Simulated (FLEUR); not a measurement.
A self-consistent single point of Mo (Im-3m, 1 atom in the cell) with FLEUR.

Computed with FLEUR with PBE, all-electron FLAPW (FLEUR), scalar-relativistic valence.

The change in words: lattice scaled by 1.03. Reference geometry:
```
CELL_PARAMETERS angstrom
     -1.56797     1.56797     1.56797
      1.56797    -1.56797     1.56797
      1.56797     1.56797    -1.56797
ATOMIC_POSITIONS crystal
  Mo 0.00000 0.00000 0.00000
```

Reference input (self-consistent single point, DFT, PBE, all-electron FLAPW (FLEUR), scalar-relativistic valence): Kmax = 4.2 1/bohr; GmaxXC = 14.7 1/bohr; xcFunctional = pbe; jspins = 1; l_soc = F; mode = hist; fermiSmearingEnergy = 0.00367493 Htr; mesh (inpgen div1-3) = 19 19 19; inpgen gamma flag = false; Gmax = 14.7 1/bohr; numbands = 0; maxIterBroyd = 99. This run's input differs from it in these lines:

```diff
@@ -3,5 +3,5 @@
 &input film=f /
--1.5679720000 1.5679720000 1.5679720000
-1.5679720000 -1.5679720000 1.5679720000
-1.5679720000 1.5679720000 -1.5679720000
+-1.6150110000 1.6150110000 1.6150110000
+1.6150110000 -1.6150110000 1.6150110000
+1.6150110000 1.6150110000 -1.6150110000
 1.8897261246
@@ -42,5 +42,5 @@
          <bravaisMatrix>
-            <row-1>   -2.9630376510413110     2.9630376510413110     2.9630376510413110</row-1>
-            <row-2>    2.9630376510413110    -2.9630376510413110     2.9630376510413110</row-2>
-            <row-3>    2.9630376510413110     2.9630376510413110    -2.9630376510413110</row-3>
+            <row-1>   -3.0519284782163703     3.0519284782163703     3.0519284782163703</row-1>
+            <row-2>    3.0519284782163703    -3.0519284782163703     3.0519284782163703</row-2>
+            <row-3>    3.0519284782163703     3.0519284782163703    -3.0519284782163703</row-3>
          </bravaisMatrix>
```

The program printed (abridged):

```
 Iteration:     1   Distance:      16.86947205 me/bohr^3
 Iteration:     2   Distance:      15.38610546 me/bohr^3
 Iteration:     3   Distance:       6.08964538 me/bohr^3
 Iteration:     4   Distance:       4.98806916 me/bohr^3
 Iteration:     5   Distance:       2.92089596 me/bohr^3
   [... 5 lines left out ...]
 Iteration:    11   Distance:       0.00139264 me/bohr^3
 Iteration:    12   Distance:       0.00007785 me/bohr^3
 Iteration:    13   Distance:       0.00004443 me/bohr^3
 Iteration:    14   Distance:       0.00000066 me/bohr^3
 Run finished successfully
 Stop message:
   Structural relaxation: Done

[file out, last iteration]
             iter=     15
[...]
          total density-effective poten   -6.5992031118E+03
          total charge density-energy d   -1.2387288062E+02
 Updated energy parameters for spin:           1
[...]
 fermi energy and band-weighting factors:

[...]
FERMIE:
          first approx. to ef    (T=0)  :   0.542385 htr   (energy of the highest occ. eigenvalue)
          number of occ. states  (T=0)  :       1543
          first approx. to seigv (T=0)  :  -5.245603 htr
          sum of weights of occ. states :   7.000146
          sum of semicore charge        :   0.000000 e
FERHIS:  Fermi-Energy by histogram:
          bandgap                     :   0.000082 htr
   [... lines left out ...]
          charge neutrality (T=0)     :   0.000292    (zero if the highest occ. eigenvalue is "entirely" occupied)
     EF_NEWTON:  Adjust Fermi-Energy by Newton-Method.
 Direct bandgap for spin            1 :    7.9497197682429910E-003  Htr
   [... lines left out ...]
 ---->    (input%tkb*entropy) TS=              0.0008177221 htr
 ---->    free energy=                     -4049.5893654684 htr
      extrapolation for T->0
 ---->    total electron energy=           -4049.5889566073 htr
 ***** TOTAL FORCES ON ATOMS *****
 TOTAL FORCE FOR ATOM TYPE=  1  X=  0.000   Y=  0.000   Z=  0.000
                       FX_TOT= 0.000000 FY_TOT= 0.000000 FZ_TOT= 0.000000
 Structural relaxation: Done
```

The run converged in 14 iterations. FLEUR gives forces in its relaxation mode, with a further iteration, so its stop message speaks of a relaxation. Against the reference run the free energy rises by 39.1 meV/atom.

The starting cell comes from a database of computed structures (which also holds hypothetical and non-ambient phases and stackings), without a prior relaxation at this level. Its lattice was rescaled by a random factor within 2.5 % of one. For this run, on top of that: lattice scaled by 1.03. Spin polarisation is off. Values depend on the basis (sphere radii, cutoffs, local orbitals), which need not be converged. The log's line on a gap gives a spacing of levels on this mesh, which the program prints for metals too.

Cost on one core of a shared machine: roughly 30 s.
